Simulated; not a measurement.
CdTe (F-43m) under uniaxial stress along [111] (compression positive): electron conductivity mass by PBE with spin-orbit coupling, rigid bands (plane waves, PAW). The unloaded cell, whose axes the loads refer to:

```cif
data_Cd4Te4
_chemical_formula_sum 'Cd4 Te4'
_space_group_name_H-M_alt 'F-43m'
_space_group_IT_number 216
_space_group_name_Hall 'F -4 2 3'
_cell_length_a 6.48930
_cell_length_b 6.48930
_cell_length_c 6.48930
_cell_angle_alpha 90.000
_cell_angle_beta 90.000
_cell_angle_gamma 90.000
loop_
_atom_site_label
_atom_site_type_symbol
_atom_site_symmetry_multiplicity
_atom_site_Wyckoff_symbol
_atom_site_fract_x
_atom_site_fract_y
_atom_site_fract_z
_atom_site_occupancy
Cd1 Cd 4 a 0.00000 0.00000 0.00000 1
Te1 Te 4 d 0.75000 0.75000 0.75000 1
```
(The calculation used a cell of 2 atoms; values per cell refer to that cell.)

```tsv
uniaxial stress along [111] (compression positive) (GPa)	volume per atom (Å³)	electron conductivity mass (mₑ)
-0.5	34.29	0.0637
0	34.16	0.0643
0.5	34.02	?
1.5	33.73	0.0695
```

Task: Fit a straight line to ln(electron conductivity mass) against the load over the rows given, and predict the row at 0.5 GPa.

Result: The means are x̄ = 0.333 GPa and ȳ = -2.7214; Σ(x − x̄)(y − ȳ) = 0.09854 and Σ(x − x̄)² = 2.167, so the slope is 4.55 % per GPa, and the rows given lie within 0.76 % of the line. At 0.5 GPa the line gives 0.0663 mₑ; the calculation gives 0.0654 mₑ, 1.4 % from it.

Masses are for dilute carriers at 300 K, harmonic means over directions unless an axis is named. Stresses and pressures are the targets of the relaxation. The structure type is held at every load. Geometry: cell and atoms relaxed with PBEsol.
